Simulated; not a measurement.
Unnamed-code run on a sheet of ZrS₂ (3 atoms in the cell): self-consistent single point.

Method: PBE, PAW files (plane waves; the unnamed code).

```
CELL_PARAMETERS angstrom
      3.57497     0.00000     0.00000
     -1.78748     3.09601     0.00000
      0.00000     0.00000    16.94733
ATOMIC_POSITIONS crystal
  Zr 0.00000 0.00000 0.50000
  S  0.33333 0.66667 0.58696
  S  0.66667 0.33333 0.41304
```

Reference input (self-consistent single point, DFT, LDA (PW92), plane waves, PAW files made with PBE): basis.ecutwfc = 420 eV; kpoints.mp_grid.grid = 11 11 1; hamiltonian.xc = lda; hamiltonian.pseudopotentials = {kind: paw} (the program's default PAW files); scf.occupations.method = fermi_dirac; scf.occupations.width = 0.1 eV. This run's input differs from it in these lines:

Unnamed-code input:
```diff
@@ -12,5 +12,5 @@
 kpoints:
-  mp_grid: { grid: [11, 11, 1] }
+  mp_grid: { grid: [9, 9, 1] }
 hamiltonian:
-  xc: lda
+  xc: pbe
   pseudopotentials: { paw: { folder: ./paw }, kind: paw }
```

The program printed (abridged):

```
SCF iter   1: F=—  HF=-5993.397761 eV  |F-HF|=—  |Δ(HF+E_count)|=         —  Δρ=3.01e-2  dr2=2.64e0  ethr=3.10e-3  ⟨swp⟩=10.0  Hψ=1446  notcnv=0
all-band conjugate gradients solve this SCF's bands
preconditioner: auto → none
SCF iter   2: F=—  HF=-5992.688160 eV  |F-HF|=—  |Δ(HF+E_count)|=   7.10e-1  Δρ=1.40e-2  dr2=5.50e-1  ethr=3.10e-3  ⟨swp⟩=4.1  Hψ=649  notcnv=0
   [... lines left out ...]
SCF iter   6: F=—  HF=-5992.598341 eV  |F-HF|=—  |Δ(HF+E_count)|=   5.22e-5  Δρ=1.82e-4  dr2=4.37e-5  ethr=6.42e-6  ⟨swp⟩=2.2  Hψ=292  notcnv=0
SCF iter   7: F=—  HF=-5992.598338 eV  |F-HF|=—  |Δ(HF+E_count)|=   2.58e-6  Δρ=3.71e-5  dr2=1.36e-6  ethr=1.82e-7  ⟨swp⟩=2.3  Hψ=352  notcnv=0
SCF iter   8: F=—  HF=-5992.598339 eV  |F-HF|=—  |Δ(HF+E_count)|=   5.48e-7  Δρ=8.05e-6  dr2=2.29e-7  ethr=5.66e-9  ⟨swp⟩=2.2  Hψ=295  notcnv=0
SCF iter   9: F=-5992.598339 eV  HF=-5992.598339 eV  |F-HF|=4.21e-9  |Δ(HF+E_count)|=   3.36e-8  Δρ=1.97e-6  dr2=7.16e-9  ethr=4.17e-10  ⟨swp⟩=7.8  Hψ=1070  notcnv=0
SCF 1 converged in 9 iterations: F = -5992.598339 eV  dr2 = 7.16e-9
Free energy (F): -5992.598339 eV
Internal energy: -5992.597226 eV  (E = F + TS)
E sigma→0 (E₀):  -5992.597782 eV
Entropy (-TS):   -0.001112 eV (-0.371 meV/atom)
Fermi energy:    -1.045125 eV
--- Forces (eV/Å), atoms counted from 1 ---
  atom   1  Zr     0.00000000     0.00000000     0.00000000
  atom   2  S      0.00000000     0.00000000     0.31100834
  atom   3  S     -0.00000000    -0.00000000    -0.31100834
--- Stress (GPa, compression-positive) ---
        2.242271       0.000000       0.000000
        0.000000       2.242271      -0.000000
       -0.000000      -0.000000       0.782967
  P = ⅓ Tr σ = 1.7558 GPa (17.558 kbar)
  The stress holds the Pulay correction. Without it, at fixed plane waves, as pw.x and ABINIT print it: P = 1.7521 GPa
```

The run converged in 9 iterations. Against the reference run the forces on the S atoms change direction (on atom 2, along z, from -0.211 to +0.311 eV/Å) and the gap on the mesh goes from 0.813 to 0.934 eV.

The starting cell was generated: these elements placed on a structure prototype, without a prior relaxation; it need not be a known phase or ordering of this composition. Its lattice was rescaled in the plane by a random factor within 2.5 % of one.
